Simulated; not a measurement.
**By hand: formation energy of TaRh3 (Cu3Au type, Pm-3m) from the elements**

This concerns the formation energy of TaRh3 (Cu3Au type, Pm-3m) from the elements. Reaction: Ta (bcc) + 3 Rh (fcc) → TaRh3 (Cu3Au type). A negative value means that the right-hand side lies lower. The value is per atom of the solid.

TaRh3 (Cu3Au type, Pm-3m), 4 atoms in the cell; spin state with PBE: run without spin. Conventional cell: a = b = c = 3.892 Å, α = β = γ = 90.00°.

The program with PAW potentials; structures come from PBE relaxations, nuclei static, no net charge. The program runs with its default PAW set. Other levels take these structures, unless marked own geometry. A dispersion term (D3(BJ), or D4 for r2SCAN) was computed beside these levels and is taken off wherever the name lacks it. The runs are scalar-relativistic, without spin-orbit coupling.

Total energies of the cells in eV, at zero smearing width. They compare only within one column; the weights balance every element.

```csv
cell,atoms,weight,PBE,r2SCAN (own geometry)
TaRh3 (Cu3Au type),4,+1,-29143.35900,-29192.73550
Ta (bcc),1,−1,-9932.25093,-9944.31910
Rh (fcc),1,−3,-6402.88819,-6415.27277
```

PBE: (-29143.35900) − (-9932.25093) − 3 × (-6402.88819) = -2.443 eV; dividing by 4 atoms gives -0.61 eV/atom.

r2SCAN (own geometry): (-29192.73550) − (-9944.31910) − 3 × (-6415.27277) = -2.598 eV; dividing by 4 atoms gives -0.65 eV/atom.

What follows from the PBE value: A formula unit of TaRh3 has 4 atoms, so it forms with -0.6109 × 4 = -2.444 eV, or -235.8 kJ/mol at 96.485 kJ/mol per eV.
